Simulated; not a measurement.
Total g(r) from a molecular-dynamics run [in the run: mean pressure 1.9 GPa against a target of 0; one k-point, which a denser mesh shifts by -0.1 GPa in pressure and 0.08 eV/Å in forces]. Computed with PBE (plane waves, PAW).

(r (Å), g(r)): (1.02, 0.00); (1.14, 0.00); (1.26, 0.00); (1.38, 0.00); (1.50, 0.00); (1.62, 0.00); (1.74, 0.00); (1.86, 0.00); (1.98, 0.01); (2.10, 0.11); (2.22, 0.69); (2.34, 1.50); (2.46, 2.10); (2.58, 2.14); (2.70, 1.92); (2.82, 1.58); (2.94, 1.30); (3.06, 1.13); (3.18, 0.99); (3.30, 0.85); (3.42, 0.79); (3.54, 0.77); (3.66, 0.74); (3.78, 0.74); (3.90, 0.76); (4.02, 0.80); (4.14, 0.86); (4.26, 0.94); (4.38, 1.00); (4.50, 1.08); (4.62, 1.06)

Which system gave this curve?
A) TiC (rock salt; ideal stoichiometry), crystal, 288 K
B) Li2O (antifluorite type), crystal, 1467 K
C) Si2Mo, liquid, 2860 K
D) Al (fcc), crystal, 295 K, 6.9 GPa

C, Si2Mo, liquid, 2860 K
